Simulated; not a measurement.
A run: NaNbO3 with a change (uniaxial strain ε_zz = −2.16 %); the program, r2SCAN, PAW, cutoff 500 eV, no SOC.

Input:

Input:
```yaml
crystal:
  lattice:
    - [3.9483464775, 0, 0]
    - [0, 3.9483464775, 0]
    - [0, 0, 3.8630621936]
  atoms:
    - { symbol: Na, position: [0, 0, 0] }
    - { symbol: Nb, position: [0.5, 0.5, 0.5] }
    - { symbol: O, position: [0, 0.5, 0.5] }
    - { symbol: O, position: [0.5, 0.5, 0] }
    - { symbol: O, position: [0.5, 0, 0.5] }
basis: { ecutwfc: 500, ecutrho_ratio: 4, xc_grid: 4, fft_grid_basis: typed }
kpoints: { mp_grid: { grid: [8, 8, 8] } }
hamiltonian:
  xc: r2scan
  dispersion: none
  pseudopotentials: { kind: paw }
scf: { occupations: { method: fermi_dirac, width: 0.05 }, convergence: { dr2_threshold: 0.0000000005 } }
relax: { f_tol: 0.005, max_steps: 50 }
output: { forces: true, stress: true }
checkpoint: { write: state.ck, write_every: 1000 }
```

Output (explanatory and most iteration lines left out):

```
Relaxation: its limit of steps is 50 (relax.max_steps)
Pseudopotential: Na, paw, valence charge 9
Pseudopotential: Nb, paw, valence charge 13
Pseudopotential: O, paw, valence charge 6
Crystal: 5 atoms, lattice volume = 60.223 Å³
Basis set: ecut = 500 eV, 1519 PW (Γ), exchange–correlation on 120×120×120 points (64 copies of the dense FFT grid, shifted against one another)
Bands: 25, of which v1, the nominal top of the filled ones, is band 20 counted from 1 (19 counted from 0)
Symmetry: 16 space group operations
Space group: P4/mmm (ITA 123), of the structure as read, at distance tolerance 3.9e-5 Å
k-points: 75 of 512
Functional: x = r2scan, c = r2scan; τ floored in thin density (d = 2e-4 eV/Å³)
SCF iter   1: F=—  HF=-7763.678293 eV  |F-HF|=—  |Δ(HF+E_count)|=         —  Δρ=1.57e-2  dr2=1.90e-1  dr2_τ=2.86e-1  ethr=1.77e-3  ⟨swp⟩=6.1  Hψ=7987  notcnv=0
SCF iter   2: F=—  HF=-7763.695157 eV  |F-HF|=—  |Δ(HF+E_count)|=   1.69e-2  Δρ=6.95e-3  dr2=1.07e-2  dr2_τ=1.07e-2  ethr=4.75e-4  ⟨swp⟩=2.1  Hψ=3609  notcnv=0  defer=66
SCF 1 converged in 9 iterations: F = -7763.693878 eV  dr2 = 2.53e-10
relax step   1: F+E_penalty+E_count = -7763.69387818 eV  Δ(F+E_penalty+E_count) = +0.000e0 eV  max|allowed force component| = 1.527e-28 eV/Å  Δτ_max = 0.0000 Å  (9 SCF iters, accepted)
Crystal: 5 atoms, lattice volume = 60.223 Å³
SCF iter   1: F=—  HF=-7763.693878 eV  |F-HF|=—  |Δ(HF+E_count)|=         —  Δρ=7.52e-7  dr2=2.54e-10  dr2_τ=4.25e-11  ethr=1.00e-12  ⟨swp⟩=2.2  Hψ=8757  notcnv=0  defer=2
SCF iter   2: F=-7763.693878 eV  HF=-7763.693878 eV  |F-HF|=2.36e-11  |Δ(HF+E_count)|=  6.73e-11  Δρ=3.32e-7  dr2=3.71e-11  dr2_τ=1.81e-11  ethr=1.00e-12  ⟨swp⟩=4.0  Hψ=5783  notcnv=0
SCF 2 converged in 2 iterations: F = -7763.693878 eV  dr2 = 3.71e-11
SCF converged after 2 iterations
Free energy (F): -7763.693878 eV
Internal energy: -7763.693878 eV  (E = F + TS)
E sigma→0 (E₀):  -7763.693878 eV
Fermi energy:    8.400582 eV
--- Forces (eV/Å), atoms counted from 1 ---
  atom   1  Na     0.00000000     0.00000000     0.00000000
  atom   2  Nb    -0.00000000    -0.00000000     0.00000000
  atom   3  O     -0.00000000     0.00000000     0.00000000
  atom   4  O     -0.00000000    -0.00000000     0.00000000
  atom   5  O      0.00000000     0.00000000     0.00000000
--- Stress (GPa, compression-positive) ---
        1.744821       0.000000       0.000000
        0.000000       1.744821       0.000000
        0.000000       0.000000      10.746140
  P = ⅓ Tr σ = 4.7453 GPa (47.453 kbar)
--- Relaxed structure (1 steps of the walk, 1 accepted, 0 SCFs on fresh bases) ---
  atoms:
    - { symbol: Na, position: [0.0, 0.0, 0.0] }
    - { symbol: Nb, position: [0.5000000000000001, 0.5000000000000001, 0.5] }
    - { symbol: O, position: [0.0, 0.5000000000000001, 0.5] }
    - { symbol: O, position: [0.5000000000000001, 0.5000000000000001, 0.0] }
    - { symbol: O, position: [0.5000000000000001, 0.0, 0.5] }
```

Whether these cells are dynamically stable was not tested. The cell was made from NaNbO₃ in the cubic perovskite structure (space group Pm-3m, No. 221; a model cell) by this change: uniaxial strain ε_zz = −2.16 %. Many cubic perovskites are stable only at high temperature; tilts and polar distortions were not tested.
